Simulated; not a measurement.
Start from YN in the rock salt structure (space group Fm-3m, No. 225; a = 4.896 Å). Axes: x, y, z lie along the cube axes.

The values are results of plane-wave PAW DFT at the r2SCAN level (unnamed code 500 eV), scalar-relativistic without spin-orbit coupling, not measurements.

For the base:

```
Property     Value
--------  --------
Pressure  0.00 GPa
```

The change: uniaxial strain ε_zz = +0.50 %, all other strain components held at zero, atoms relaxed at fixed cell.

**Question.** How does this affect the energy relative to the base and pressure?

**Answer.** The energy rises by 0.4 meV/atom; the pressure (mean of the normal stresses, compression positive) goes from zero to -0.83 GPa.

Stability against distortions was not tested.
